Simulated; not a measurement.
Time series of an NVE run of WC (hexagonal), cell W36C36, started from the crystal [in the run: it stayed crystalline; density 14.70 g/cm³, volume +6 % from the start crystal's; under uneven stress (diagonal components 2.0 GPa apart)]. These are PBE (plane waves, PAW) values and carry that method's errors. Free energies are counted from the first row's. On the run's last frame a denser k-mesh moved the forces by 0.049 eV/Å rms, the static pressure by 0.01 GPa and the free energy by 1 meV/atom, which is about how far such values are converged.

```json
[
 {"t (fs)": "0.0", "F − F0 (eV)": "0.000", "E_kin (eV)": "21.271", "P (GPa)": "-1.53"},
 {"t (fs)": "48.0", "F − F0 (eV)": "-1.059", "E_kin (eV)": "22.333", "P (GPa)": "-1.22"},
 {"t (fs)": "96.0", "F − F0 (eV)": "0.969", "E_kin (eV)": "20.313", "P (GPa)": "-0.01"},
 {"t (fs)": "144.0", "F − F0 (eV)": "3.220", "E_kin (eV)": "18.063", "P (GPa)": "-0.43"},
 {"t (fs)": "192.0", "F − F0 (eV)": "-1.910", "E_kin (eV)": "23.184", "P (GPa)": "-1.82"},
 {"t (fs)": "240.0", "F − F0 (eV)": "0.880", "E_kin (eV)": "20.396", "P (GPa)": "-1.71"},
 {"t (fs)": "288.0", "F − F0 (eV)": "-1.107", "E_kin (eV)": "22.380", "P (GPa)": "-1.97"},
 {"t (fs)": "336.0", "F − F0 (eV)": "-0.115", "E_kin (eV)": "21.394", "P (GPa)": "-1.23"},
 {"t (fs)": "384.0", "F − F0 (eV)": "1.586", "E_kin (eV)": "19.689", "P (GPa)": "-0.71"},
 {"t (fs)": "432.0", "F − F0 (eV)": "-1.700", "E_kin (eV)": "22.976", "P (GPa)": "-2.10"},
 {"t (fs)": "480.0", "F − F0 (eV)": "1.733", "E_kin (eV)": "19.544", "P (GPa)": "-0.48"},
 {"t (fs)": "528.0", "F − F0 (eV)": "-0.689", "E_kin (eV)": "21.965", "P (GPa)": "-1.22"},
 {"t (fs)": "576.0", "F − F0 (eV)": "-1.816", "E_kin (eV)": "23.084", "P (GPa)": "-2.31"},
 {"t (fs)": "624.0", "F − F0 (eV)": "0.185", "E_kin (eV)": "21.087", "P (GPa)": "-1.06"},
 {"t (fs)": "672.0", "F − F0 (eV)": "-3.139", "E_kin (eV)": "24.408", "P (GPa)": "-2.78"},
 {"t (fs)": "720.0", "F − F0 (eV)": "2.577", "E_kin (eV)": "18.701", "P (GPa)": "0.04"},
 {"t (fs)": "768.0", "F − F0 (eV)": "-1.547", "E_kin (eV)": "22.817", "P (GPa)": "-1.93"},
 {"t (fs)": "816.0", "F − F0 (eV)": "-0.306", "E_kin (eV)": "21.582", "P (GPa)": "-1.17"},
 {"t (fs)": "864.0", "F − F0 (eV)": "0.753", "E_kin (eV)": "20.521", "P (GPa)": "-0.88"},
 {"t (fs)": "912.0", "F − F0 (eV)": "-0.727", "E_kin (eV)": "22.004", "P (GPa)": "-1.45"},
 {"t (fs)": "960.0", "F − F0 (eV)": "0.695", "E_kin (eV)": "20.584", "P (GPa)": "-0.48"},
 {"t (fs)": "1008.0", "F − F0 (eV)": "-0.342", "E_kin (eV)": "21.614", "P (GPa)": "-1.26"},
 {"t (fs)": "1056.0", "F − F0 (eV)": "0.409", "E_kin (eV)": "20.870", "P (GPa)": "-1.43"},
 {"t (fs)": "1104.0", "F − F0 (eV)": "-0.616", "E_kin (eV)": "21.887", "P (GPa)": "-2.30"},
 {"t (fs)": "1152.0", "F − F0 (eV)": "1.219", "E_kin (eV)": "20.061", "P (GPa)": "-0.35"},
 {"t (fs)": "1200.0", "F − F0 (eV)": "-2.343", "E_kin (eV)": "23.611", "P (GPa)": "-2.50"},
 {"t (fs)": "1248.0", "F − F0 (eV)": "1.318", "E_kin (eV)": "19.961", "P (GPa)": "-0.72"},
 {"t (fs)": "1296.0", "F − F0 (eV)": "-3.759", "E_kin (eV)": "25.027", "P (GPa)": "-3.38"},
 {"t (fs)": "1344.0", "F − F0 (eV)": "1.528", "E_kin (eV)": "19.749", "P (GPa)": "-0.31"},
 {"t (fs)": "1392.0", "F − F0 (eV)": "-2.056", "E_kin (eV)": "23.325", "P (GPa)": "-2.30"},
 {"t (fs)": "1440.0", "F − F0 (eV)": "-0.286", "E_kin (eV)": "21.562", "P (GPa)": "-2.35"},
 {"t (fs)": "1488.0", "F − F0 (eV)": "2.039", "E_kin (eV)": "19.241", "P (GPa)": "-0.47"},
 {"t (fs)": "1536.0", "F − F0 (eV)": "-2.579", "E_kin (eV)": "23.852", "P (GPa)": "-3.00"},
 {"t (fs)": "1584.0", "F − F0 (eV)": "0.440", "E_kin (eV)": "20.837", "P (GPa)": "-1.45"}
]
```

Question: Estimate the mean temperature and pressure of the run and judge its energy conservation.

Answer: With 3N − 3 = 213 degrees of freedom, T = 2⟨E_kin⟩/((3N − 3)k_B) = 2380 ± 5 K over all steps; mean pressure -1.54 ± 0.05 GPa; F + E_kin drifts by 0.00 meV/atom per ps, negligible against the kinetic energy.
